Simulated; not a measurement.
Electronic density of states of amorphous Si₂₄O₅₁In₂, density 2.51 g/cm³, on a 2×2×2 Γ-centred mesh with a Gaussian width of 0.1 eV; energies count from the Fermi level, whose place inside the gap is arbitrary. Cell and mesh are small, so fine structure isn't converged. The numbers are results of PBE, scalar-relativistic without spin-orbit coupling (plane waves to 420 eV, PAW), not measurements. Sampling: a 2×2×2 Γ-centred mesh; Fermi-Dirac width 0.02 eV; no spin polarisation. At PBE the levels at the filled edge of the gap are localised (band-tail or defect states), and the nearest spread-out levels lie 4.0 eV apart at the zone centre.

It comes from a melt-quench run on a machine-learned potential (CHGNet), relaxed afterwards by DFT. O atoms were pushed apart under 1.9 Å during the dynamics, to hinder bonds among them. The hot cell started wider than the set density and was brought back towards it in steps. It is the lowest in DFT energy of 2 quenches. It is a model cell: composition and starting density were chosen by hand, and all elements were melted together. No dispersion term was used. Its density started from a set value of 2.47 and ended at 2.51 g/cm³. The simulated quench (nominally 320 K/ps over its main leg) is rapid and tends to freeze in more defects than a deposited or slowly cooled glass has. Values belong to this one cell and scatter from quench to quench. The volume was free in the relaxation, at fixed shape. Stress components on the final sampling reach 2.3 GPa.

(E - EF (eV), states/(eV atom)): (-12.00, 0.00); (-11.90, 0.00); (-11.80, 0.00); (-11.70, 0.00); (-11.60, 0.00); (-11.50, 0.00); (-11.40, 0.00); (-11.30, 0.03); (-11.20, 0.08); (-11.10, 0.09); (-11.00, 0.10); (-10.90, 0.11); (-10.80, 0.17); (-10.70, 0.15); (-10.60, 0.14); (-10.50, 0.16); (-10.40, 0.17); (-10.30, 0.20); (-10.20, 0.17); (-10.10, 0.15); (-10.00, 0.14); (-9.90, 0.13); (-9.80, 0.16); (-9.70, 0.21); (-9.60, 0.22); (-9.50, 0.20); (-9.40, 0.20); (-9.30, 0.19); (-9.20, 0.19); (-9.10, 0.18); (-9.00, 0.20); (-8.90, 0.17); (-8.80, 0.17); (-8.70, 0.18); (-8.60, 0.21); (-8.50, 0.25); (-8.40, 0.22); (-8.30, 0.21); (-8.20, 0.22); (-8.10, 0.22); (-8.00, 0.18); (-7.90, 0.25); (-7.80, 0.28); (-7.70, 0.38); (-7.60, 0.53); (-7.50, 0.58); (-7.40, 0.58); (-7.30, 0.52); (-7.20, 0.48); (-7.10, 0.47); (-7.00, 0.47); (-6.90, 0.45); (-6.80, 0.40); (-6.70, 0.31); (-6.60, 0.19); (-6.50, 0.20); (-6.40, 0.24); (-6.30, 0.08); (-6.20, 0.02); (-6.10, 0.11); (-6.00, 0.27); (-5.90, 0.34); (-5.80, 0.37); (-5.70, 0.38); (-5.60, 0.37); (-5.50, 0.41); (-5.40, 0.52); (-5.30, 0.56); (-5.20, 0.55); (-5.10, 0.50); (-5.00, 0.51); (-4.90, 0.56); (-4.80, 0.58); (-4.70, 0.56); (-4.60, 0.64); (-4.50, 0.74); (-4.40, 0.76); (-4.30, 0.70); (-4.20, 0.78); (-4.10, 0.84); (-4.00, 0.81); (-3.90, 0.84); (-3.80, 0.94); (-3.70, 0.91); (-3.60, 0.91); (-3.50, 0.92); (-3.40, 0.86); (-3.30, 0.80); (-3.20, 0.77); (-3.10, 0.70); (-3.00, 0.74); (-2.90, 0.81); (-2.80, 0.73); (-2.70, 0.69); (-2.60, 0.81); (-2.50, 0.83); (-2.40, 0.68); (-2.30, 0.66); (-2.20, 0.58); (-2.10, 0.48); (-2.00, 0.45); (-1.90, 0.35); (-1.80, 0.19); (-1.70, 0.03); (-1.60, 0.00); (-1.50, 0.00); (-1.40, 0.00); (-1.30, 0.00); (-1.20, 0.00); (-1.10, 0.00); (-1.00, 0.00); (-0.90, 0.00); (-0.80, 0.00); (-0.70, 0.00); (-0.60, 0.00); (-0.50, 0.00); (-0.40, 0.00); (-0.30, 0.00); (-0.20, 0.00); (-0.10, 0.00); (0.00, 0.00); (0.10, 0.00); (0.20, 0.00); (0.30, 0.00); (0.40, 0.00); (0.50, 0.00); (0.60, 0.00); (0.70, 0.00); (0.80, 0.00); (0.90, 0.00); (1.00, 0.00); (1.10, 0.00); (1.20, 0.00); (1.30, 0.00); (1.40, 0.00); (1.50, 0.00); (1.60, 0.00); (1.70, 0.01); (1.80, 0.03); (1.90, 0.09); (2.00, 0.10); (2.10, 0.03); (2.20, 0.04); (2.30, 0.12); (2.40, 0.09); (2.50, 0.02); (2.60, 0.00); (2.70, 0.00); (2.80, 0.00); (2.90, 0.00); (3.00, 0.00); (3.10, 0.00); (3.20, 0.00); (3.30, 0.00); (3.40, 0.02); (3.50, 0.08); (3.60, 0.08); (3.70, 0.06); (3.80, 0.08); (3.90, 0.09); (4.00, 0.09); (4.10, 0.06); (4.20, 0.04); (4.30, 0.05); (4.40, 0.08); (4.50, 0.10); (4.60, 0.10); (4.70, 0.11); (4.80, 0.13); (4.90, 0.14); (5.00, 0.18); (5.10, 0.17); (5.20, 0.13); (5.30, 0.15); (5.40, 0.15); (5.50, 0.17); (5.60, 0.26); (5.70, 0.32); (5.80, 0.32); (5.90, 0.27); (6.00, 0.21); (6.10, 0.24); (6.20, 0.30); (6.30, 0.33); (6.40, 0.36); (6.50, 0.40); (6.60, 0.40); (6.70, 0.39); (6.80, 0.46); (6.90, 0.52)

The level gap on this mesh is 3.63 eV; the broadening fills part of it in the curve.
